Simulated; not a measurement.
A structure of PbI2 on PbI2 (PbI2 octahedral (1T); facing I atop I, which symmetry holds and which is mostly a maximum against sliding) off equilibrium:

```
CELL_PARAMETERS angstrom
      4.55003     0.00000     0.00000
     -2.27502     3.94044     0.00000
      0.00000     0.00000    28.78000
ATOMIC_POSITIONS crystal
  I  0.66667 0.33333 0.31272
  Pb 0.00000 0.00000 0.37769
  I  0.33333 0.66667 0.44267
  I  0.33333 0.66667 0.55733
  Pb 0.00000 0.00000 0.62231
  I  0.66667 0.33333 0.68728
```

Calculation: PBE+D3(BJ) (plane waves to 420 eV, PAW). No spin–orbit coupling. Its k-point mesh 9×9×1, Fermi–Dirac width 0.01 eV. A dipole correction is on.

Task: What forces act on the atoms (eV/Å, in the order given)?

Result: 
| atom | Fx | Fy | Fz |
|---|---|---|---|
| I1 | 0.000 | 0.000 | -0.116 |
| Pb2 | 0.000 | 0.000 | -0.091 |
| I3 | 0.000 | 0.000 | -0.714 |
| I4 | 0.000 | 0.000 | 0.713 |
| Pb5 | 0.000 | 0.000 | 0.092 |
| I6 | 0.000 | 0.000 | 0.115 |
